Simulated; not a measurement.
Start of a relaxation of Si0.5Ge0.5 (zinc blende type, (001) cell of 16 atoms) strained to Ge (held in plane at the lattice of Ge; the alloy is one fixed pattern in a 16-atom cell, repeated, and so ordered):

```
CELL_PARAMETERS angstrom
      8.15530     0.00000     0.00000
      0.00000     8.15530     0.00000
      0.00000     0.00000     5.50455
ATOMIC_POSITIONS crystal
  Si 0.00000 0.00000 0.00000
  Ge 0.00000 0.50000 0.00000
  Ge 0.50000 0.00000 0.00000
  Ge 0.50000 0.50000 0.00000
  Si 0.25000 0.00000 0.25000
  Si 0.25000 0.50000 0.25000
  Ge 0.75000 0.00000 0.25000
  Ge 0.75000 0.50000 0.25000
  Ge 0.25000 0.25000 0.50000
  Si 0.25000 0.75000 0.50000
  Si 0.75000 0.25000 0.50000
  Ge 0.75000 0.75000 0.50000
  Ge 0.00000 0.25000 0.75000
  Si 0.00000 0.75000 0.75000
  Si 0.50000 0.25000 0.75000
  Si 0.50000 0.75000 0.75000
```

Method: PBE (plane waves to 420 eV, PAW). Spin–orbit coupling is left out. Its k-point mesh 4×4×6, Fermi–Dirac width 0.01 eV.

Held fixed: cell quantities a, b, angles; free forces relaxed under 0.015 eV/Å.

Q: What does it relax into, and how much energy is released?

A: The energy falls by 0.143 eV, and the end has space group P1.

```
CELL_PARAMETERS angstrom
      8.15530     0.00000     0.00000
      0.00000     8.15530     0.00000
      0.00000     0.00000     5.48120
ATOMIC_POSITIONS crystal
  Si 0.00450 0.99621 0.00136
  Ge 0.00451 0.50386 0.00169
  Ge 0.49546 0.99936 0.99497
  Ge 0.49539 0.50066 0.99517
  Si 0.24752 0.99580 0.24847
  Si 0.25053 0.50429 0.25431
  Ge 0.75264 0.00189 0.24881
  Ge 0.74937 0.49796 0.25492
  Ge 0.25265 0.24893 0.49250
  Si 0.24956 0.75124 0.49876
  Si 0.74737 0.24868 0.50452
  Ge 0.75050 0.75121 0.51085
  Ge 0.99919 0.24617 0.75142
  Si 0.00547 0.75373 0.75164
  Si 0.50068 0.24928 0.74513
  Si 0.49468 0.75072 0.74547
```
